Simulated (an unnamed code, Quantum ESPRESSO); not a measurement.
A Quantum ESPRESSO input for a self-consistent single point of CaSi3Pt (I4mm, 5 atoms in the cell) (DFT, LDA (PZ), plane waves, GBRV 1.5 ultrasoft (LDA) pseudopotentials):

```fortran
&control
   calculation = 'scf'
   prefix = 'scf'
   outdir = './tmp'
   pseudo_dir = './'
   tprnfor = .true.
   tstress = .true.
/
&system
   ibrav = 7
   celldm(1) = 7.9940328360
   celldm(3) = 2.326878253346
   nat = 5
   ntyp = 3
   ecutwfc = 40
   ecutrho = 320
   occupations = 'smearing'
   smearing = 'fermi-dirac'
   degauss = 0.0099958
/
&electrons
   conv_thr = 1e-10
   mixing_beta = 0.5
/
ATOMIC_SPECIES
Ca    40.0780  ca_lda_v1.uspp.F.UPF
Si    28.0850  si_lda_v1.uspp.F.UPF
Pt   195.0840  pt_lda_v1.4.uspp.F.UPF
ATOMIC_POSITIONS crystal
Ca    0.0000000000    0.0020100000    0.0020100000
Si    0.0000000000    0.4024100000    0.4024100000
Si   -0.5000000000    0.7613600000    0.2613600000
Si   -0.5000000000    0.2613600000    0.7613600000
Pt    0.0000000000    0.6442700000    0.6442700000
K_POINTS automatic
9 9 9  0 0 0
```

Problem. Give the unnamed-code input for the same structure, mesh, smearing and functional.

Solution. This is the input that was run; spellings and numerical settings could be chosen otherwise.

Unnamed-code input:
```yaml
# CaSi3Pt
crystal:
  lattice:
    - [-2.115130, 2.115130, 4.921650]
    - [2.115130, -2.115130, 4.921650]
    - [2.115130, 2.115130, -4.921650]
  atoms:
    - { symbol: Ca, position_ang: [-0.000000, 0.000000, 0.019785] }
    - { symbol: Si, position_ang: [-0.000000, 0.000000, 3.961042] }
    - { symbol: Si, position_ang: [2.115130, -0.000000, 2.572645] }
    - { symbol: Si, position_ang: [0.000000, 2.115130, 2.572645] }
    - { symbol: Pt, position_ang: [-0.000000, 0.000000, 6.341743] }
basis:
  ecutwfc: 30.9 Ry
kpoints:
  mp_grid: { grid: [9, 9, 9] }
hamiltonian:
  xc: lda
  pseudopotentials: { paw: { folder: ./paw }, kind: paw }
scf:
  occupations: { method: fermi_dirac, width: 0.01 Ry }
output:
  forces: true
  eigenvalues: true
  stress: true
```

Basis settings and potentials, where a program has them, do not carry over. This input uses DFT, LDA (PW92), plane waves, PAW files made with PBE. LDA parametrisations can differ slightly between programs. The width in Ry is rounded to four decimals.

The starting cell comes from a database of computed structures (which also holds hypothetical and non-ambient phases and stackings), without a prior relaxation at this level.
